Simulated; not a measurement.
Cell and atoms of 3C silicon carbide, Ga on a C site: The frame is taken from a snapshot of dynamics held at 1000 K (mean kinetic temperature of the stretch 936 K), run with the CHGNet potential and a short-range wall. The name is that of the starting crystal, which the dynamics can distort; the cell is held at a set size, which can lie a per cent or two off the relaxed lattice, and any defect was built in by hand and is neutral. The stretch lasted under a few ps.

```yaml
crystal:
  lattice:
    - [8.76402, 0.00000, 0.00000]
    - [0.00000, 8.76402, 0.00000]
    - [0.00000, 0.00000, 8.76402]
  atoms:
    - { symbol: Si, position: [0.01485, 0.02431, 0.99780] }
    - { symbol: C, position: [0.12394, 0.12126, 0.38845] }
    - { symbol: Si, position: [0.01951, 0.25012, 0.25235] }
    - { symbol: C, position: [0.13609, 0.36568, 0.13352] }
    - { symbol: Si, position: [0.24465, 0.98728, 0.24536] }
    - { symbol: C, position: [0.36808, 0.11437, 0.13947] }
    - { symbol: Si, position: [0.24119, 0.23751, 0.00724] }
    - { symbol: C, position: [0.38964, 0.38209, 0.37989] }
    - { symbol: Si, position: [0.00746, 0.96991, 0.49599] }
    - { symbol: C, position: [0.13734, 0.13200, 0.85537] }
    - { symbol: Si, position: [0.97885, 0.25157, 0.72823] }
    - { symbol: C, position: [0.12162, 0.37340, 0.62730] }
    - { symbol: Si, position: [0.26600, 0.01679, 0.73457] }
    - { symbol: C, position: [0.36322, 0.14332, 0.60418] }
    - { symbol: Si, position: [0.25161, 0.25346, 0.47972] }
    - { symbol: C, position: [0.37595, 0.35942, 0.87790] }
    - { symbol: Si, position: [0.02800, 0.50661, 0.98711] }
    - { symbol: C, position: [0.14863, 0.60981, 0.38530] }
    - { symbol: Si, position: [0.02316, 0.75768, 0.26374] }
    - { symbol: C, position: [0.10555, 0.89205, 0.12159] }
    - { symbol: Si, position: [0.24973, 0.48483, 0.25278] }
    - { symbol: C, position: [0.35843, 0.62255, 0.11438] }
    - { symbol: Si, position: [0.24016, 0.76530, 0.00180] }
    - { symbol: C, position: [0.37200, 0.87519, 0.39199] }
    - { symbol: Si, position: [0.99808, 0.49061, 0.51364] }
    - { symbol: C, position: [0.13053, 0.62441, 0.84956] }
    - { symbol: Si, position: [0.00526, 0.75028, 0.74687] }
    - { symbol: C, position: [0.12881, 0.86921, 0.63615] }
    - { symbol: Si, position: [0.26284, 0.47581, 0.75749] }
    - { symbol: C, position: [0.38572, 0.61379, 0.65473] }
    - { symbol: Si, position: [0.24760, 0.74944, 0.51716] }
    - { symbol: C, position: [0.37106, 0.88300, 0.86723] }
    - { symbol: Si, position: [0.49012, 0.00093, 0.00243] }
    - { symbol: C, position: [0.62261, 0.12278, 0.36374] }
    - { symbol: Si, position: [0.49676, 0.23603, 0.23603] }
    - { symbol: C, position: [0.61917, 0.36677, 0.12247] }
    - { symbol: Si, position: [0.74738, 0.00293, 0.24053] }
    - { symbol: C, position: [0.87858, 0.13589, 0.12949] }
    - { symbol: Si, position: [0.74961, 0.23550, 0.99835] }
    - { symbol: C, position: [0.89136, 0.36890, 0.37356] }
    - { symbol: Si, position: [0.49451, 0.01650, 0.49927] }
    - { symbol: C, position: [0.61922, 0.12660, 0.87986] }
    - { symbol: Si, position: [0.51144, 0.24749, 0.75787] }
    - { symbol: C, position: [0.65170, 0.37607, 0.62514] }
    - { symbol: Si, position: [0.74531, 0.00265, 0.73798] }
    - { symbol: C, position: [0.86448, 0.11264, 0.59799] }
    - { symbol: Si, position: [0.75831, 0.24565, 0.48183] }
    - { symbol: C, position: [0.89161, 0.37780, 0.90105] }
    - { symbol: Si, position: [0.52543, 0.49926, 0.98469] }
    - { symbol: C, position: [0.61000, 0.61984, 0.38750] }
    - { symbol: Si, position: [0.48212, 0.75221, 0.25098] }
    - { symbol: C, position: [0.61544, 0.87568, 0.12950] }
    - { symbol: Si, position: [0.72123, 0.48118, 0.28278] }
    - { symbol: Ga, position: [0.85460, 0.62198, 0.12455] }
    - { symbol: Si, position: [0.73459, 0.80027, 0.97226] }
    - { symbol: C, position: [0.85783, 0.87894, 0.36154] }
    - { symbol: Si, position: [0.50863, 0.49904, 0.51882] }
    - { symbol: C, position: [0.64209, 0.62243, 0.88356] }
    - { symbol: Si, position: [0.49348, 0.75543, 0.76585] }
    - { symbol: C, position: [0.60804, 0.86999, 0.63526] }
    - { symbol: Si, position: [0.76676, 0.50319, 0.75642] }
    - { symbol: C, position: [0.87192, 0.63534, 0.62069] }
    - { symbol: Si, position: [0.73916, 0.76017, 0.51402] }
    - { symbol: C, position: [0.88417, 0.90007, 0.87354] }
```

The numbers are results of PBE, scalar-relativistic without spin-orbit coupling (plane waves to 420 eV, PAW), not measurements. Sampling: a 2×2×2 Γ-centred mesh; Fermi-Dirac width 0.02 eV; collinear spin, started from a total moment of 1 μB (at the end a net moment of 0.5 μB).

Question: What static pressure (without the ions' kinetic part) does the frame have on this sampling and cutoff?

Answer: 6.40 GPa

Question: Give the DFT forces beside those of the CHGNet potential, and the mean absolute difference of the components.

Answer: 
| atom | Fx | Fy | Fz | Fx CHGNet | Fy CHGNet | Fz CHGNet |
|---|---|---|---|---|---|---|
| Si1 | -2.68 | -0.34 | -1.58 | -1.56 | 0.06 | -0.92 |
| C2 | 0.03 | -1.51 | -2.72 | 0.10 | -1.30 | -1.83 |
| Si3 | -3.18 | -1.02 | 0.76 | -1.66 | -0.95 | 0.50 |
| C4 | -0.23 | 0.59 | -2.07 | -0.49 | 0.80 | -1.50 |
| Si5 | 0.04 | 1.24 | 3.11 | 0.02 | 0.91 | 2.27 |
| C6 | -0.84 | -0.22 | -2.96 | -0.47 | -0.10 | -1.75 |
| Si7 | 2.35 | 0.99 | -1.11 | 1.59 | 0.38 | -0.93 |
| C8 | -1.04 | -1.65 | -1.15 | -0.14 | -1.00 | -1.02 |
| Si9 | -1.47 | 3.35 | -0.45 | -1.03 | 2.37 | -0.41 |
| C10 | -1.82 | -0.05 | 1.40 | -1.53 | 0.25 | 0.51 |
| Si11 | 2.24 | -0.88 | 2.06 | 1.50 | -0.51 | 1.52 |
| C12 | 0.89 | -0.75 | -0.35 | 0.64 | -0.75 | -0.28 |
| Si13 | -2.25 | -1.47 | 0.87 | -1.61 | -1.02 | 0.51 |
| C14 | 3.84 | -1.50 | 2.84 | 2.71 | -0.61 | 1.69 |
| Si15 | -0.95 | 1.88 | 1.60 | -0.73 | 1.36 | 1.74 |
| C16 | 1.75 | 0.13 | 1.47 | 1.24 | 0.11 | 1.16 |
| Si17 | 1.02 | -1.64 | 0.79 | 1.09 | -2.04 | 0.33 |
| C18 | -2.67 | 1.94 | 0.76 | -2.24 | 1.41 | 0.34 |
| Si19 | -0.69 | -0.20 | 0.91 | -0.33 | 0.24 | 1.32 |
| C20 | 3.01 | -2.06 | 0.45 | 1.88 | -1.53 | 0.08 |
| Si21 | 2.84 | 2.24 | -0.12 | 1.94 | 1.65 | -0.20 |
| C22 | 1.56 | 0.74 | 0.54 | 1.36 | 0.42 | 0.33 |
| Si23 | 0.04 | -1.80 | -1.60 | 0.32 | -1.21 | -0.95 |
| C24 | -0.54 | -0.16 | -1.70 | -0.31 | -0.21 | -1.23 |
| Si25 | 0.49 | 2.13 | -2.18 | 0.48 | 1.39 | -1.25 |
| C26 | 1.13 | -0.14 | 2.71 | 1.11 | 0.45 | 1.70 |
| Si27 | -1.65 | 0.41 | 0.94 | -1.10 | 0.58 | 0.49 |
| C28 | 0.33 | 1.52 | -1.25 | 0.20 | 0.79 | -0.54 |
| Si29 | -1.92 | 2.48 | -1.37 | -1.33 | 1.22 | -0.87 |
| C30 | -0.69 | 0.29 | -2.02 | -0.63 | 0.52 | -1.53 |
| Si31 | 2.33 | -2.15 | -0.65 | 1.72 | -1.40 | -0.11 |
| C32 | -0.43 | 0.97 | 1.92 | -0.34 | 0.48 | 1.35 |
| Si33 | 0.35 | -0.16 | 0.35 | 0.03 | 0.00 | -0.09 |
| C34 | 0.30 | 0.34 | 0.70 | -0.02 | 0.08 | 0.51 |
| Si35 | 0.53 | 2.79 | 2.24 | 0.13 | 1.76 | 1.76 |
| C36 | 0.21 | -0.73 | 0.14 | 0.72 | 0.14 | 0.10 |
| Si37 | 0.06 | 0.30 | 0.04 | 0.06 | 0.41 | 0.07 |
| C38 | 0.51 | -1.25 | -0.53 | 0.36 | -0.76 | -0.20 |
| Si39 | 1.06 | 3.48 | 1.43 | 0.80 | 1.93 | 0.83 |
| C40 | -1.48 | 0.58 | 0.75 | -1.18 | 0.85 | 0.03 |
| Si41 | 0.40 | -1.78 | -0.44 | 0.42 | -1.12 | 0.00 |
| C42 | 1.07 | -2.04 | -0.49 | 0.63 | -1.38 | -0.48 |
| Si43 | -1.33 | 1.65 | -2.59 | -0.83 | 0.81 | -2.02 |
| C44 | -1.55 | -1.07 | 0.81 | -0.94 | -0.76 | 0.73 |
| Si45 | 0.32 | 0.20 | 0.83 | 0.03 | 0.32 | 0.42 |
| C46 | 1.15 | -0.40 | 2.28 | 0.98 | -0.32 | 1.61 |
| Si47 | -0.84 | 0.26 | 0.43 | -0.81 | 0.13 | 0.43 |
| C48 | -2.42 | -1.38 | -3.99 | -1.63 | -1.04 | -2.83 |
| Si49 | -4.47 | -1.41 | 3.14 | -3.67 | -1.16 | 2.18 |
| C50 | 0.12 | 2.34 | 0.28 | 0.30 | 2.04 | -0.18 |
| Si51 | 1.00 | -1.66 | 0.56 | 0.15 | -1.01 | 0.09 |
| C52 | -0.77 | 1.16 | -0.84 | -0.52 | 0.44 | -0.37 |
| Si53 | 1.03 | -0.81 | -1.67 | 0.10 | -1.68 | -0.46 |
| Ga54 | -0.45 | 0.61 | 0.02 | -0.33 | 0.72 | -0.20 |
| Si55 | 0.05 | -2.47 | 1.39 | -0.64 | -1.31 | 0.27 |
| C56 | 2.30 | -2.04 | 2.74 | 1.71 | -1.81 | 1.66 |
| Si57 | -0.99 | -0.02 | 0.06 | -0.71 | -0.56 | 0.29 |
| C58 | 0.12 | 2.81 | -2.24 | 0.28 | 1.96 | -1.50 |
| Si59 | 1.00 | -2.42 | -0.77 | 0.70 | -1.29 | -0.35 |
| C60 | 1.00 | 2.30 | -0.75 | 0.64 | 1.46 | -0.63 |
| Si61 | 0.06 | -0.31 | 0.25 | 0.12 | -0.45 | 0.16 |
| C62 | 0.94 | -0.51 | 0.89 | 0.47 | -0.33 | 0.37 |
| Si63 | -0.29 | -1.44 | -3.00 | -0.09 | -0.63 | -1.62 |
| C64 | 0.18 | -0.25 | -1.86 | 0.31 | -0.18 | -1.10 |
(forces in eV/Å)
Mean absolute difference 0.472 eV/Å against an r.m.s. DFT component of 1.56 eV/Å.
